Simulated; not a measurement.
The complex Ru vacancy + Os on the Ru site in hcp Ru (the Ru site; Ru 2.72 Å away) and its isolated parts, neutral cells.

Computed with PBE, PAW (plane waves to 420 eV). Set-up: 48-site cell; 4×4×4 shifted k-points; finite-size errors of tenths of an eV; the relaxation kept the symmetry of the starting site; flagged in the runs: for some of the defects a host that isn't quite at rest in this cell.

```json
[
 {"defect": "Ru vacancy", "charge": "0", "E_f, elements as references (eV)": "2.78"},
 {"defect": "Os on the Ru site", "charge": "0", "E_f, elements as references (eV)": "-0.04"},
 {"defect": "Ru vacancy + Os on the Ru site", "charge": "0", "E_f, elements as references (eV)": "2.76"}
]
```

Binding energy, the parts less the complex: 2.78 + -0.04 − (2.76) = -0.02 eV, within the error of this cell, so no clear binding.
